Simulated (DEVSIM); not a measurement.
Structure: TiN/Ta2O5/n-Si capacitor, at 300 K.

| layer (left to right) | material | thickness (nm) | Nd (cm⁻³) |
|---|---|---|---|
| 1 | Ta2O5 | 7.30 | - |
| 2 | Si | 1800 | 1e17 |

Metal gate on the left, work function 4.7 eV. Fixed charge at the semiconductor interface -1.5e10 cm⁻² (in units of +e); no interface traps.

Constants are typed, rounded textbook-type inputs, not results; the design itself was drawn at random and stands for no fabricated device. Values at 300 K.

```csv
parameter,Ta2O5,Si
gap (eV),4.4,1.124
affinity (eV),3.3,4.05
permittivity,24,11.7
Nc (cm⁻³),-,2.86e19
Nv (cm⁻³),-,3.1e19
```

Model (solved in DEVSIM): 1D Poisson equation in equilibrium, Boltzmann statistics, complete ionisation; no quantum confinement or tunnelling. Metal contacts follow the ideal Schottky-Mott rule: no Fermi-level pinning, no interface dipoles.

The interface trap density was swept, all else fixed.

```csv
interface trap density (cm^-2 eV^-1),threshold voltage (band bending 2φF) (V),minimum of the low-frequency capacitance (μF/cm²),flat-band voltage (V)
0,-0.38,0.108,0.50
1e10,-0.38,0.109,0.50
1e11,-0.39,0.122,0.51
3e11,-0.39,0.151,0.51
1e12,-0.42,0.248,0.52
2e12,-0.45,0.376,0.53
```

From the first row to the last the threshold voltage (band bending 2φF) goes from -0.38 to -0.45. From the first row to the last the minimum of the low-frequency capacitance goes from 0.108 to 0.376.
